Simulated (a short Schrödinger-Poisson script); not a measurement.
Stack: MOS inversion layer, ZrO2 on p-type In0.53Ga0.47As, at 400 K.

```
layer        material  thickness (nm)  Na (cm⁻³)
-----  --------------  --------------  ---------
1                ZrO2             9.1          -
2      In0.53Ga0.47As             210     3.6e18
```

Constants are typed, rounded textbook-type inputs, not results; the design itself was drawn at random and stands for no fabricated device. ZrO2: permittivity 25, conduction-band edge (eV) 1.91, gap (eV) 5.7, electron mass (mₑ) 0.3. In0.53Ga0.47As: permittivity 13.9, conduction-band edge (eV) 0, gap (eV) 0.74, Nv at 300 K (cm⁻³) 7.7e18.

Channel valleys (confinement mass, in-plane density-of-states mass, number): Γ 0.041, 0.041, 1. At the gate the conduction-band edge of layer 1 lies 2.04 eV − eVg above the Fermi level of the channel; the field vanishes at the back. Gaps are held at their typed values at every temperature. Mesh 0.03 nm at interfaces.

From a short Schrödinger-Poisson script (our own, NumPy): 1D Poisson equation in equilibrium, electrons classical, Boltzmann, parabolic valleys, classical holes, full ionisation, no traps, pinning or gate leakage.

The same stack at other levels of the model or other numerical settings:

```tsv
run	sheet density of all electrons at Vg = 1.25 V (cm⁻²)	capacitance at Vg = 1.25 V (μF/cm²)	centroid of the channel electrons at Vg = 1.25 V (nm)	gate voltage at 1e11 electrons/cm² (V)	rough cost against the base
base	6.55e12	2.19	0.34	0.63	about 1
electrons treated as classical, Fermi-Dirac	2.12e12	1.08	___	0.67	5
electrons treated as quantum, Hartree	___	0.985	3.41	1.05	10
electrons treated as quantum, Hartree plus LDA exchange-correlation	8.83e11	1.02	3.39	1.04	20
mesh six times as coarse	6.33e12	___	0.43	0.64	0.6
```

Task: Complete the blanks.

Result: 
- electrons treated as quantum, Hartree, sheet density of all electrons at Vg = 1.25 V (cm⁻²): 7.96e11
- electrons treated as classical, Fermi-Dirac, centroid of the channel electrons at Vg = 1.25 V (nm): 1.38
- mesh six times as coarse, capacitance at Vg = 1.25 V (μF/cm²): 2.15

The classical rows ignore confinement, and Boltzmann statistics overrate the density once the band edge passes the Fermi level.

Above a few 1e12 electrons/cm² a light Γ valley is non-parabolic and upper valleys begin to fill, which the model leaves out.
